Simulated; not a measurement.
**SnO2 with two functionals, strain tensor (xx, yy, zz, yz, xz, xy) = (+0.31, −1.12, −2.39, −0.96, +0.31, +1.41) %**

Consider SnO₂ in the rutile structure (space group P4_2/mnm, No. 136; a = 4.828 Å, c = 3.238 Å). Axes: x, y, z lie along a, b, c of the conventional cell.

(Cell as relaxed with PBE.)

Levels (PAW, earlier PAW set): PBE (420 eV, spin-orbit coupling left out); r2SCAN (500 eV, spin-orbit coupling left out).

Each level relaxes its own structure.

```csv
base,PBE,r2SCAN
volume per atom,12.58 Å³,12.08 Å³
lattice parameter a,4.828 Å,4.759 Å
band gap,0.68 eV,1.79 eV
```

Now apply this change: strain tensor (xx, yy, zz, yz, xz, xy) = (+0.31, −1.12, −2.39, −0.96, +0.31, +1.41) %; the atoms relax in the strained cell.

```json
[
 {"quantity": "energy relative to the base (free energy F)", "PBE": "+19 meV/atom", "r2SCAN": "+21 meV/atom"},
 {"quantity": "largest internal atomic displacement", "PBE": "0.032 Å", "r2SCAN": "0.032 Å"},
 {"quantity": "pressure (mean of the normal stresses, compression positive)", "PBE": "7.10 GPa", "r2SCAN": "8.33 GPa"}
]
```

PBE's energy relative to the base lies 2.2 meV/atom below r2SCAN's; PBE's pressure lies 1.23 GPa below r2SCAN's; the two agree on the largest internal atomic displacement. Neither level is exact; r2SCAN is the comparison here, not a measurement.

Stability against distortions was not tested.
